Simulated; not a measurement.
Consider MoP (space group P-6m2, No. 187; a = 3.2422 Å, c = 3.1942 Å; relaxed with 0.1 eV smearing). Axes: x lies along a and z along c of the hexagonal cell.

All numbers come from PBE, PAW, 420 eV (no spin-orbit coupling).

Strains are applied to the cell and any free atomic positions relax.

One change was made to it. Results:

The pressure (mean of the normal stresses, compression positive) goes from zero to 1.8 GPa; the energy grows by 46 meV/atom.

Problem. Which change produced these results?
A. uniaxial strain ε_yy = +2.36 %
B. uniaxial strain ε_xx = −1.94 %
C. tensor shear ε_xz = +3.91 %
D. isotropic strain −1.95 %

Solution. C, tensor shear ε_xz = +3.91 %. For comparison, the energy relative to the base in the other runs: uniaxial strain ε_xx = −1.94 % gives +6.0 meV/atom; isotropic strain −1.95 % gives +37 meV/atom; uniaxial strain ε_yy = +2.36 % gives +8.2 meV/atom.

Whether these cells are dynamically stable was not tested. The final runs are not spin-polarised. An odd electron count without spin: MoP.
